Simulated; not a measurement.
```yaml
crystal:
  lattice:
    - [0.00000, 3.25509, 3.25509]
    - [3.25509, 0.00000, 3.25509]
    - [3.25509, 3.25509, 0.00000]
  atoms:
    - { symbol: Hg, position: [0.00000, 0.00000, 0.00000] }
    - { symbol: Te, position: [0.25000, 0.25000, 0.25000] }
```

All values below come from r2SCAN, rigid bands (plane waves, PAW, scalar-relativistic). Condition of this run: functional r2SCAN on the same cell. Cell: cell and atoms relaxed with PBEsol.

Q: Is this a good metal at this level?

A: No. No gap is resolved, and few carriers conduct, as in a semimetal or a zero-gap semiconductor. N(E_F) = 0.0058 states/eV a cell at 300 K and the Drude plasma energy along the best axis is 0.190 eV, against 9 to 13 eV for Cu, Ag and Al at such levels.

Spin-orbit coupling is left out; it can open or close a small gap.
